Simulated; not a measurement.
**KCl: thickness series**

Take KCl in the rock salt structure (space group Fm-3m, No. 225) as the base.

```yaml
crystal:
  lattice:
    - [0.00000, 3.19058, 3.19058]
    - [3.19058, 0.00000, 3.19058]
    - [3.19058, 3.19058, 0.00000]
  atoms:
    - { symbol: Cl, position: [0.00000, 0.00000, 0.00000] }
    - { symbol: K, position: [0.50000, 0.50000, 0.50000] }
```

Cartesian axes are those of the cell as printed.

Free-standing slabs (2 atom(s) a layer) normal to the z axis with 15 Å of vacuum; in-plane cell held at bulk.

Calculations: DFT with PBE, PAW potentials and a 420 eV plane-wave cutoff, without spin-orbit coupling.

```csv
case,gap character,thickness between the outermost nuclei,band gap
base,–,–,5.05 eV
1 layer,"indirect, M → Γ",–,4.61 eV
2 layers,direct at Γ,3.21 Å,4.89 eV
3 layers,direct at Γ,6.39 Å,4.89 eV
4 layers,direct at Γ,9.59 Å,4.92 eV
5 layers,direct at Γ,12.78 Å,4.93 eV
6 layers,direct at Γ,15.97 Å,4.93 eV
7 layers,direct at Γ,19.16 Å,4.94 eV
```

No phonon test of stability was made. k-point labels follow each cell's own Brillouin zone.
